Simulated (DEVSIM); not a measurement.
Device: Pd/ZrO2/SiO2/n-Si capacitor, at 500 K.

Layer 1 from the left is ZrO2, thickness (nm) 25.0. Layer 2 from the left is SiO2, thickness (nm) 0.760. Layer 3 from the left is Si, thickness (nm) 670, Nd (cm⁻³) 7.3e17.

Metal gate on the left, work function 5.2 eV. Fixed charge at the semiconductor interface -4.8e11 cm⁻² (in units of +e); no interface traps.

Constants are typed, rounded textbook-type inputs, not results; the design itself was drawn at random and stands for no fabricated device. Values at 300 K; Nc and Nv go as T^1.5, mobilities as T to minus their exponent, the gap by Varshni's rule with the affinity fixed.

ZrO2: gap (eV) 5.7, affinity (eV) 2.6, permittivity 25. SiO2: gap (eV) 9, affinity (eV) 0.9, permittivity 3.9. Si: gap (eV) 1.124, affinity (eV) 4.05, permittivity 11.7, Nc (cm⁻³) 2.86e19, Nv (cm⁻³) 3.1e19, Varshni α (eV/K) 0.000473, Varshni β (K) 636.

DEVSIM, 1D Poisson equation in equilibrium, Boltzmann statistics, complete ionisation; no quantum confinement or tunnelling. Metal contacts follow the ideal Schottky-Mott rule: no Fermi-level pinning, no interface dipoles.

**Question.** What does the simulation give for the flat-band voltage, the threshold voltage (band bending 2φF), the minimum of the low-frequency capacitance?

**Answer.** flat-band voltage 1.06 V; threshold voltage (band bending 2φF) -0.16 V; minimum of the low-frequency capacitance 0.245 μF/cm².
